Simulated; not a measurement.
The reference is Pb in the fcc (Cu type) structure (space group Fm-3m, No. 225; a = 4.931 Å).

Modification: a hydrostatic pressure of 30 GPa.

Levels (PAW): PBEsol (420 eV, no spin-orbit coupling); PBEsol+SOC (420 eV, noncollinear with spin-orbit coupling).

The geometry is relaxed with PBEsol.

| Quantity | Value |
|---|---|
| PBEsol pressure | 30.0 GPa |

Question: What does PBEsol+SOC give at this geometry for the pressure?

Answer: The pressure decreases by 0.8 GPa to 29.2 GPa.

Single points use the geometry relaxed with PBEsol. The spin-orbit shifts are approximate. Load acts through the strain it causes; cell and atoms are relaxed under it. Whether these cells are dynamically stable was not tested. Measured, Pb leaves this structure (for hcp) near 14 GPa (room temperature; as listed in arXiv:1906.07825).
